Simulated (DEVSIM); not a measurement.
System: TiN/Al2O3/n-Si capacitor, at 250 K.

```csv
layer (left to right),material,thickness (nm),Nd (cm⁻³)
1,Al2O3,2.80,-
2,Si,4200,1.9e16
```

Metal gate on the left, work function 4.7 eV. Fixed charge at the semiconductor interface -2e10 cm⁻² (in units of +e); no interface traps.

Constants are typed, rounded textbook-type inputs, not results; the design itself was drawn at random and stands for no fabricated device. Values at 300 K; Nc and Nv go as T^1.5, mobilities as T to minus their exponent, the gap by Varshni's rule with the affinity fixed.

| parameter | Al2O3 | Si |
|---|---|---|
| gap (eV) | 6.8 | 1.124 |
| affinity (eV) | 1.35 | 4.05 |
| permittivity | 9 | 11.7 |
| Nc (cm⁻³) | - | 2.86e19 |
| Nv (cm⁻³) | - | 3.1e19 |
| Varshni α (eV/K) | - | 0.000473 |
| Varshni β (K) | - | 636 |

Simulated with DEVSIM: 1D Poisson equation in equilibrium, Boltzmann statistics, complete ionisation; no quantum confinement or tunnelling. Metal contacts follow the ideal Schottky-Mott rule: no Fermi-level pinning, no interface dipoles.

Base results: flat-band voltage (V) 0.50; minimum of the low-frequency capacitance (μF/cm²) 0.0482; capacitance of the dielectric stack (μF/cm²) 2.85; threshold voltage (band bending 2φF) (V) -0.36.

**Question.** What follows from this one change: substrate doping 1.9e+16 → 9.5e+15 cm^-3?

**Answer.** flat-band voltage 0.50 → 0.48 V; minimum of the low-frequency capacitance 0.0482 → 0.0346 μF/cm²; capacitance of the dielectric stack little changed (2.85 μF/cm²); threshold voltage (band bending 2φF) -0.36 → -0.33 V.

**Question.** What follows from this one change: gate work function 4.7 → 4.4 eV?

**Answer.** flat-band voltage 0.50 → 0.20 V; minimum of the low-frequency capacitance little changed (0.0482 μF/cm²); capacitance of the dielectric stack little changed (2.85 μF/cm²); threshold voltage (band bending 2φF) -0.36 → -0.66 V.

**Question.** What follows from this one change: temperature 250 → 300 K?

**Answer.** flat-band voltage 0.50 → 0.46 V; minimum of the low-frequency capacitance 0.0482 → 0.0507 μF/cm²; capacitance of the dielectric stack little changed (2.85 μF/cm²); threshold voltage (band bending 2φF) -0.36 → -0.31 V.

**Question.** What follows from this one change: interface trap density 0 → 1e+10 cm^-2 eV^-1?

**Answer.** flat-band voltage little changed (0.50 V); minimum of the low-frequency capacitance 0.0482 → 0.0497 μF/cm²; capacitance of the dielectric stack little changed (2.85 μF/cm²); threshold voltage (band bending 2φF) little changed (-0.36 V).

**Question.** What follows from this one change: Al2O3 thickness 0.0028 → 0.0024 μm?

**Answer.** flat-band voltage little changed (0.50 V); minimum of the low-frequency capacitance little changed (0.0483 μF/cm²); capacitance of the dielectric stack 2.85 → 3.32 μF/cm²; threshold voltage (band bending 2φF) little changed (-0.35 V).
